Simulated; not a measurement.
```xyz
12
Lattice="2.9133 0.0000 0.0000 -1.4567 2.5230 0.0000 0.0000 0.0000 29.3511" Properties=species:S:1:pos:R:3 pbc="T T T"
Au     0.0000     0.0000     0.0000
Au     0.0000     1.6820     2.4401
Au     0.0000     0.0000     4.8896
Au     0.0000     1.6820     7.3378
Au     0.0000     0.0000     9.7860
Au     0.0000     1.6820    12.2354
Au     0.0000     0.0000    14.6756
Au     0.0000     3.3640    17.1157
Au     0.0000     0.0000    19.5652
Au     0.0000     3.3640    22.0133
Au     0.0000     0.0000    24.4615
Au     0.0000     3.3640    26.9110
```

Method: PBE (plane waves to 420 eV, PAW). Spin–orbit coupling is left out. Its k-point mesh 27×27×4, Fermi–Dirac width 0.1 eV.

Problem. This stack holds a planar fault. Which, and at what energy?

Solution. 2 × I1 fault in 2H of Au (in a parent form that need not be the stable one), layers chhhhhchhhhh; about -10 mJ/m² each.
